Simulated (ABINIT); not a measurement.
Band structure of HfS2 (P-3m1, 3 atoms in the cell).

```
HfS2
1.0
    3.61709     0.00000     0.00000
   -1.80855     3.13250     0.00000
    0.00000     0.00000     6.01802
Hf S
1 2
Direct
  0.00000   0.00000   0.00000
  0.66667   0.33333   0.76395
  0.33333   0.66667   0.23605
```

Level of theory: PBE, norm-conserving pseudopotentials (PseudoDojo nc-sr-05 PBE standard) (plane waves; ABINIT).

Settings: pseudos = [Hf.upf, S.upf]; ecut = 29 Ha; occopt = 1; ngkpt = 7 7 4; nshiftk = 1; shiftk = 0 0 0; potentials = PseudoDojo nc-sr-05 PBE standard; kptopt = 1; nstep = 60; toldfe1 = 1e-09 Ha; diemac = 4; ndtset = 2; getden2 = 1.

The starting cell comes from a database of computed structures (which also holds hypothetical and non-ambient phases and stackings), without a prior relaxation at this level. Its lattice was rescaled by a random factor within 2.5 % of one. Spin-orbit coupling is off.

Problem. Predict the gap along the standard path and the places of the band edges.

Solution. The gap along the path is 1.18 eV, from a point between K and Γ to L; the smallest direct gap on it is 2.00 eV.

Levels in eV from the top of the valence band on the SCF mesh, bands 9 to 16:
```csv
point,9,10,11,12,13,14,15,16
Γ,-2.80,-0.06,-0.02,-0.02,2.06,2.06,2.76,5.66
M,-2.48,-2.43,-1.77,-1.24,1.35,4.17,4.17,6.46
K,-3.50,-2.05,-2.05,-1.62,2.67,3.83,3.83,5.83
A,-2.77,-1.63,-0.11,-0.11,2.03,2.03,3.04,6.01
L,-2.59,-2.31,-1.05,-0.90,1.19,4.15,4.22,5.87
H,-3.65,-2.04,-1.78,-1.78,2.84,3.52,3.52,6.33
```
